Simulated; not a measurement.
Consider a (001) superlattice of 6 double layers of InP and 6 of InAs (both in the zinc blende type), in-plane lattice that of InAs strained by roughly +3 %; the cell holds In12P6As6.

All values below come from PBE (plane waves to 420 eV, PAW). Scalar-relativistic, without spin–orbit coupling. Its k-point mesh 7×7×1, Fermi–Dirac width 0.01 eV.

**Question.** Predict its period, relaxed along the normal with the in-plane lattice held, and the strains of both materials.

**Answer.** period: 34.42 Å
in-plane lattice vector: 4.509 Å
strain of bulk InP held on this lattice, in plane and along the normal: +7.01 %, then -7.77 %
strain of bulk InAs held on this lattice, in plane and along the normal: +3.07 %, then -3.39 %
